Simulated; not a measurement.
The starting structures come from a database of crystals and need not be the phases stable at ambient conditions.

By PBEsol, the system below comes out a metal.

Open channels of NiPt (P4/mmm, not sure to be the ambient phase, 2 atoms a cell, 13.1 Å³ an atom, -6 GPa at this level) against energy

All values below come from PBEsol (plane waves, PAW).

Direction: normal of (001); mesh across the current 34×34; rigid bands, no spin-orbit coupling. The ferromagnetic order is imposed.

```
E − E_F (eV)  G/A, both spins (10¹⁵ S/m²)
------------  ---------------------------
-1.4                                  1.7
-1.2                                  1.7
-1.0                                  1.6
-0.8                                  [?]
-0.6                                  [?]
-0.4                                  [?]
-0.2                                  1.7
0.0                                   1.6
0.2                                   1.3
0.4                                   1.2
0.6                                  0.90
0.8                                  0.86
1.0                                  0.89
1.2                                  0.91
1.4                                  0.94
```

Task: What belongs in the gaps?

Result: 
- -0.8, G/A, both spins (10¹⁵ S/m²): 2.0
- -0.6, G/A, both spins (10¹⁵ S/m²): 1.8
- -0.4, G/A, both spins (10¹⁵ S/m²): 1.8
